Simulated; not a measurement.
Consider this model of molten Si₃₀N₄₀. The frame is taken from the liquid, at a set temperature of 3300 K (mean kinetic temperature of the stretch 3471 K), run with the CHGNet potential and a short-range wall. N atoms were pushed apart under 1.9 Å during the dynamics, to hinder bonds among them. The volume is set by the preparation, not predicted. It is a model cell: composition and starting density were chosen by hand, and all elements were melted together. Levels lie close to the Fermi energy in this frame, and no moments were tried. The stretch lasted under a few ps.

```xyz
70
Lattice="9.4768 0.0000 0.0000 0.0000 9.4768 0.0000 0.0000 0.0000 9.4768" Properties=species:S:1:pos:R:3 pbc="T T T"
Si     4.3719     8.1983     7.6021
Si     5.6148     6.0191     1.6622
Si     7.5692     3.2099     9.3402
Si     2.4979     2.3064     8.6601
Si     9.2232     7.4533     1.0554
Si     1.5688     9.2555     8.9079
Si     2.6901     7.4962     1.2702
Si     9.1942     2.2060     3.4981
Si     2.6650     4.0883     6.7055
Si     1.2443     1.0304     6.0161
Si     6.8127     8.1023     0.2354
Si     1.1298     4.7303     0.8078
Si     8.2192     0.6524     1.6452
Si     8.5558     4.8847     7.2789
Si     1.6154     1.9769     1.7292
Si     4.7599     8.4501     5.1424
Si     4.9634     3.6775     0.8886
Si     5.3414     5.5696     6.8279
Si     1.3949     4.2358     3.9701
Si     8.4586     5.3250     2.7763
Si     3.8876     5.0942     8.8499
Si     2.6653     5.7078     3.5875
Si     4.4034     0.2873     0.3390
Si     5.9975     3.1301     6.0959
Si     5.6720     5.6887     4.0780
Si     5.2433     9.0286     2.2709
Si     2.5457     8.6507     3.6112
Si     6.9069     1.1129     7.7125
Si     9.1561     7.4215     7.5989
Si     6.3135     2.8993     2.7706
N      0.1867     1.2603     2.3190
N      0.1579     5.7376     1.6468
N      2.4914     4.1832     8.7450
N      3.3537     9.4142     8.6202
N      2.8356     5.5754     1.2422
N      4.3492     4.2599     7.2871
N      8.8975     4.2844     8.9278
N      1.8058     7.1922     3.0177
N      7.6806     1.4237     0.0436
N      1.9383     3.3493     2.8288
N      0.3789     2.4397     5.3477
N      5.2057     5.4087     0.1506
N      5.4348     7.8604     1.1750
N      0.7661     3.7712     5.6939
N      4.0445     6.7105     7.8609
N      6.4940     2.6975     7.9669
N      5.3941     9.2586     6.5689
N      6.8947     4.6368     6.3729
N      7.3430     0.8831     3.0355
N      7.9397     8.6055     1.4162
N      6.9891     6.0849     2.9249
N      5.9834     9.3626     8.5947
N      9.1257     3.8205     3.5333
N      2.2121     5.0592     5.3533
N      4.2655     8.4189     3.6614
N      9.0263     6.2580     6.4907
N      1.2386     1.7037     9.3970
N      8.2469     7.0356     9.0635
N      4.9533     1.3954     1.6878
N      1.2317     8.2251     0.5878
N      4.0991     2.2474     0.2451
N      6.4991     3.3614     1.1407
N      1.9586     0.3479     4.6868
N      5.4068     6.7336     5.2134
N      0.7879     8.6428     7.5486
N      6.2630     3.7223     4.2379
N      5.1069     2.5080     4.7435
N      3.2392     8.8894     1.7161
N      2.2594     2.1263     7.1386
N      4.2663     5.5487     3.4082
```

Method: PBE, scalar-relativistic without spin-orbit coupling (plane waves to 420 eV, PAW). Sampling: the zone centre alone; Fermi-Dirac width 0.1 eV; no spin polarisation. One k-point is coarse where levels lie close to the Fermi energy, as here: forces can move by some tenths of an eV/Å on a denser mesh.

### Question
What static pressure (without the ions' kinetic part) does the frame have on this sampling and cutoff?

### Answer
89.8 kbar

### Question
What forces act on the atoms?

### Answer

```json
[
 {"atom": "Si1", "Fx": "1.65", "Fy": "8.79", "Fz": "0.32"},
 {"atom": "Si2", "Fx": "-1.80", "Fy": "1.49", "Fz": "1.29"},
 {"atom": "Si3", "Fx": "1.82", "Fy": "-3.38", "Fz": "-2.97"},
 {"atom": "Si4", "Fx": "5.35", "Fy": "3.89", "Fz": "2.85"},
 {"atom": "Si5", "Fx": "0.20", "Fy": "-0.28", "Fz": "-1.72"},
 {"atom": "Si6", "Fx": "1.28", "Fy": "3.91", "Fz": "-2.91"},
 {"atom": "Si7", "Fx": "-4.88", "Fy": "-7.18", "Fz": "1.23"},
 {"atom": "Si8", "Fx": "-2.88", "Fy": "-0.51", "Fz": "6.51"},
 {"atom": "Si9", "Fx": "-1.97", "Fy": "-2.63", "Fz": "0.54"},
 {"atom": "Si10", "Fx": "1.99", "Fy": "1.28", "Fz": "0.75"},
 {"atom": "Si11", "Fx": "2.29", "Fy": "2.07", "Fz": "-4.42"},
 {"atom": "Si12", "Fx": "4.24", "Fy": "-2.28", "Fz": "-2.68"},
 {"atom": "Si13", "Fx": "-0.80", "Fy": "5.38", "Fz": "-3.15"},
 {"atom": "Si14", "Fx": "-1.20", "Fy": "-1.03", "Fz": "-1.10"},
 {"atom": "Si15", "Fx": "0.33", "Fy": "1.23", "Fz": "-0.83"},
 {"atom": "Si16", "Fx": "3.57", "Fy": "-1.21", "Fz": "5.94"},
 {"atom": "Si17", "Fx": "-4.25", "Fy": "-1.76", "Fz": "0.81"},
 {"atom": "Si18", "Fx": "1.53", "Fy": "2.91", "Fz": "-2.33"},
 {"atom": "Si19", "Fx": "-6.67", "Fy": "-0.74", "Fz": "5.79"},
 {"atom": "Si20", "Fx": "2.28", "Fy": "-4.00", "Fz": "1.11"},
 {"atom": "Si21", "Fx": "-5.69", "Fy": "3.58", "Fz": "-2.56"},
 {"atom": "Si22", "Fx": "-0.22", "Fy": "5.28", "Fz": "-1.24"},
 {"atom": "Si23", "Fx": "1.17", "Fy": "3.86", "Fz": "-0.13"},
 {"atom": "Si24", "Fx": "0.65", "Fy": "0.01", "Fz": "2.62"},
 {"atom": "Si25", "Fx": "4.25", "Fy": "-4.56", "Fz": "0.39"},
 {"atom": "Si26", "Fx": "-2.97", "Fy": "5.02", "Fz": "6.26"},
 {"atom": "Si27", "Fx": "-0.66", "Fy": "1.15", "Fz": "-0.64"},
 {"atom": "Si28", "Fx": "0.92", "Fy": "-2.08", "Fz": "2.44"},
 {"atom": "Si29", "Fx": "-0.62", "Fy": "0.12", "Fz": "0.57"},
 {"atom": "Si30", "Fx": "-0.75", "Fy": "-5.86", "Fz": "0.32"},
 {"atom": "N31", "Fx": "2.98", "Fy": "-2.02", "Fz": "-2.43"},
 {"atom": "N32", "Fx": "-4.46", "Fy": "4.38", "Fz": "1.66"},
 {"atom": "N33", "Fx": "-3.68", "Fy": "-1.27", "Fz": "-1.44"},
 {"atom": "N34", "Fx": "-2.73", "Fy": "-2.91", "Fz": "-2.95"},
 {"atom": "N35", "Fx": "-1.10", "Fy": "2.56", "Fz": "-2.34"},
 {"atom": "N36", "Fx": "0.23", "Fy": "-0.41", "Fz": "-2.25"},
 {"atom": "N37", "Fx": "-0.68", "Fy": "-0.36", "Fz": "-1.21"},
 {"atom": "N38", "Fx": "1.63", "Fy": "1.33", "Fz": "1.30"},
 {"atom": "N39", "Fx": "2.91", "Fy": "0.12", "Fz": "1.55"},
 {"atom": "N40", "Fx": "3.14", "Fy": "-7.20", "Fz": "-6.53"},
 {"atom": "N41", "Fx": "-0.04", "Fy": "-1.71", "Fz": "-0.71"},
 {"atom": "N42", "Fx": "5.83", "Fy": "-1.50", "Fz": "2.57"},
 {"atom": "N43", "Fx": "0.80", "Fy": "-6.41", "Fz": "-1.42"},
 {"atom": "N44", "Fx": "-3.29", "Fy": "-3.25", "Fz": "1.13"},
 {"atom": "N45", "Fx": "0.22", "Fy": "-5.54", "Fz": "0.12"},
 {"atom": "N46", "Fx": "-1.46", "Fy": "1.42", "Fz": "-2.90"},
 {"atom": "N47", "Fx": "-2.49", "Fy": "-1.77", "Fz": "-4.16"},
 {"atom": "N48", "Fx": "-0.15", "Fy": "1.90", "Fz": "1.60"},
 {"atom": "N49", "Fx": "-2.23", "Fy": "4.90", "Fz": "2.76"},
 {"atom": "N50", "Fx": "1.87", "Fy": "-5.84", "Fz": "0.43"},
 {"atom": "N51", "Fx": "-1.86", "Fy": "-0.22", "Fz": "-1.41"},
 {"atom": "N52", "Fx": "-0.76", "Fy": "-3.99", "Fz": "5.63"},
 {"atom": "N53", "Fx": "-3.84", "Fy": "6.81", "Fz": "-2.83"},
 {"atom": "N54", "Fx": "4.84", "Fy": "2.57", "Fz": "-0.98"},
 {"atom": "N55", "Fx": "1.21", "Fy": "1.37", "Fz": "-1.85"},
 {"atom": "N56", "Fx": "0.59", "Fy": "0.25", "Fz": "-0.30"},
 {"atom": "N57", "Fx": "-1.86", "Fy": "-3.83", "Fz": "4.53"},
 {"atom": "N58", "Fx": "-1.37", "Fy": "1.48", "Fz": "-0.13"},
 {"atom": "N59", "Fx": "1.62", "Fy": "-3.84", "Fz": "2.93"},
 {"atom": "N60", "Fx": "-2.18", "Fy": "-4.12", "Fz": "3.02"},
 {"atom": "N61", "Fx": "-2.22", "Fy": "1.23", "Fz": "-2.46"},
 {"atom": "N62", "Fx": "5.14", "Fy": "1.80", "Fz": "1.99"},
 {"atom": "N63", "Fx": "0.48", "Fy": "-1.73", "Fz": "-0.78"},
 {"atom": "N64", "Fx": "-0.07", "Fy": "2.06", "Fz": "7.32"},
 {"atom": "N65", "Fx": "0.39", "Fy": "2.75", "Fz": "-1.53"},
 {"atom": "N66", "Fx": "-0.75", "Fy": "1.70", "Fz": "-0.30"},
 {"atom": "N67", "Fx": "0.86", "Fy": "1.04", "Fz": "0.77"},
 {"atom": "N68", "Fx": "3.69", "Fy": "6.46", "Fz": "0.19"},
 {"atom": "N69", "Fx": "-0.05", "Fy": "-0.41", "Fz": "-7.18"},
 {"atom": "N70", "Fx": "0.68", "Fy": "-0.29", "Fz": "-4.47"}
]
```
(forces in eV/Å)
